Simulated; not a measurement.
CdSe: holes 3.0×10^21 cm⁻³

The reference is CdSe in the wurtzite structure (space group P6_3mc, No. 186; a = 4.383 Å, c = 7.154 Å).

The change: 0.357 holes added to each cell, a density of 3.0×10^21 cm⁻³, with a uniform compensating background at fixed cell and a 300 K Fermi–Dirac width.

Method: PBE (PAW; 420 eV plane waves; no spin-orbit coupling). Γ-centred 16×16×8 mesh, Fermi–Dirac width 0.0259 eV.

```json
[
 {"quantity": "gap between the host's bands", "base": "0.54 eV", "changed": "0.67 eV", "shift": "+0.13 eV"},
 {"quantity": "gap character", "base": "direct at Γ", "changed": "direct at Γ", "shift": "–"},
 {"quantity": "largest internal atomic displacement", "base": "–", "changed": "0.002 Å", "shift": "–"},
 {"quantity": "Fermi level relative to the doped band's edge (positive inside the band; to 0.05 eV)", "base": "–", "changed": "+0.35 eV", "shift": "–"}
]
```

Final structure:

```
CdSe
1.0
    4.38272     0.00000     0.00000
   -2.19136     3.79554     0.00000
    0.00000     0.00000     7.15447
Cd Se
2 2
Direct
  0.66667   0.33333   0.00016
  0.33333   0.66667   0.50016
  0.66667   0.33333   0.62504
  0.33333   0.66667   0.12504
```
Cell charge +0.35704.

Carriers are added with a uniform compensating background; total energy and stress of such cells depend on the potential's zero and are not compared; many-body gap narrowing is missing at this level. Stability against distortions to lower symmetry was not tested.
